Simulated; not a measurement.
MgO (I4/mmm), the program with PBEsol, rigid bands: Condition of this run: biaxial stress xx = yy = 1 GPa (compression positive) (the target of the relaxation). band gap 4.65 eV, N_c = 5.15e18 cm⁻³ and N_v = 2.30e20 cm⁻³ at 300 K, conductivity masses along x (a = (0.00, 2.10, 2.11) Å; b = (2.10, 0.00, 2.11) Å; c = (2.10, 2.10, 0.00) Å) of 0.354 mₑ (electrons) and 2.26 mₑ (holes). Take k_BT = 0.02585 eV.

Find the intrinsic carrier density and the intrinsic Fermi level.

n_i = √(N_c N_v) exp(−E_g/2k_BT) = 3.44e19 × exp(−89.94) = 3.0e-20 cm⁻³. The level lies (k_BT/2) ln(N_v/N_c) = 49 meV from mid-gap (positive towards the conduction band). Each 0.1 eV added to the gap lowers n_i by a factor of 6.9.

What thermal injection velocity √(2k_BT/πm) limits a ballistic channel along the direction named?

9.04e6 cm/s for electrons and 3.58e6 cm/s for holes, a ratio of √(m_h/m_e) = 2.53, for dilute carriers.

A film of it is 8 nm thick, with its normal along the direction named. Estimate the confinement energies in an infinite well.

ħ²π²/(2m t²) = 0.376 eV·nm²/(m/mₑ × t²) gives 16.6 meV for electrons and 2.60 meV for holes, so the gap would widen to about 4.67 eV. Finite barriers and nonparabolic bands lower this, and with several valleys or bands the heaviest mass along the normal sets the lowest level, not this average.

Rigid, parabolic bands with the computed gap; masses take one relaxation time for all states. Spin-orbit coupling is left out.
